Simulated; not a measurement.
Surface: Si(100) 2x1 dimer surface, one row of 4 dimers, 5 layers, bottom layer H-capped and fixed, every top atom capped by H; cell 7.7 x 15.3 Å; two neighbouring H replaced by OH; about 5 Å thick over the host's atoms, 24 atoms held; the lower dihydride is canted and the layers over it are shifted sideways by a few tenths of an Å, alike in all states. These are PBE-D3(BJ) (plane waves to 420 eV, PAW) values and carry that method's errors. k mesh 2 x 1 x 1. The slab states were run without spin polarisation. No spin-orbit coupling. Slab thickness, cell and mesh are as stated and are not converged limits. No zero-point or entropy terms are included. Each state was relaxed from one prepared geometry.

One H2O a cell is brought to the surface left by an earlier step (TMI exchanges a ligand with a surface O-H group and alkane forms), after CH4 has left. Relaxed result near the molecule:

| atom | x (Å) | y (Å) | z (Å) |
|---|---|---|---|
| H(30) | 8.820 | 4.453 | 9.002 |
| H(31) | 4.607 | 4.454 | 9.002 |
| H(60) | 8.823 | 12.144 | 9.004 |
| H(61) | 4.603 | 12.144 | 9.004 |
| O(62) | 4.508 | 8.283 | 9.246 |
| O(64) | 8.804 | 8.290 | 9.195 |
| In(a0) | 6.255 | 8.305 | 10.429 |
| C(a5) | 6.679 | 10.389 | 10.743 |
| H(a6) | 5.755 | 10.912 | 11.019 |
| H(a7) | 7.444 | 10.539 | 11.515 |
| H(a8) | 7.051 | 10.811 | 9.802 |
| C(a9) | 6.675 | 6.233 | 10.826 |
| H(a10) | 7.396 | 6.111 | 11.643 |
| H(a11) | 5.738 | 5.716 | 11.069 |
| H(a12) | 7.098 | 5.786 | 9.920 |
| O(b0) | 4.710 | 8.352 | 12.550 |
| H(b1) | 4.882 | 9.155 | 13.069 |
| H(b2) | 4.912 | 7.610 | 13.142 |

Task: What is the adsorption energy against the free H2O and the slab before, and how much of it is dispersion?

Result: -0.27 eV (negative: bound); the D3 term gives -0.09 eV of it. Its closest contacts to the rest of the cell: O(b0)...In(a0) 2.62 Å, H(b1)...H(a6) 2.84 Å, H(b2)...H(a11) 2.93 Å.

Here TMI is trimethylindium.
